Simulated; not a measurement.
# Ru: stress against strain

Ru (hcp, P6_3/mmc, 13.776 Å³/atom at rest, c along z) under a strain ε along a direction in the basal plane (axis x), the other axes held. PBE in a plane-wave DFT program (PAW, default set), 420 eV, 24×24×14 Γ-centred mesh, Fermi-Dirac smearing 0.10 eV; ions are relaxed within the symmetry of each cell. Stress is positive for a compressed cell.

Here s stands for strain and y for stress xx.

```
strain (%)  stress xx (GPa)
----------  ---------------
-1.50                  9.07
-1.00                  5.90
-0.50                  2.89
0.00                   0.00
0.50                  -2.74
1.00                  -5.36
1.50                  -7.86
3.00                      ?
```

Question: Using a straight line, estimate the missing y at s = 3.00 from the other rows, showing the fit.

Answer: Means: s 0, y 0.271. About the means, the sum of products is -39.470 and the sum of squares of s is 7.0000; the slope is their ratio. Least squares gives y = 0.271 - 5.6386·s. Residuals (row less fit): 0.341, -0.010, -0.200, -0.271, -0.192, 0.008, 0.327; standard error 0.273 (degrees of freedom: 5). The slope gives the elastic constant C11 = 564 ± 10 GPa. At the withheld row, y = 0.271 - 5.6386 × 3.0 = -16.645 GPa. The calculation gives -14.64 GPa, 2.005 GPa above the prediction (8.5 % of the range of y in the table). The row lies outside the fitted rows, so this is an extrapolation. From the scatter of the fitted rows alone, a prediction at this place has a standard error of 0.426 GPa, so the miss is 4.7 times that.

One order more, fitted to all 13 runs of the series, follows each within 0.05, so the miss is the next term of a smooth law. In a metal these values are sensitive to mesh and smearing; energies are taken to zero smearing, stresses follow the free energy. Rows are the converged runs of the series near zero and its far end; series whose fitted rows scatter by over a few per cent of the range, as at a crossing or softening among them, aren't shown in this form. Most that stay on the fit to the last digits aren't either.
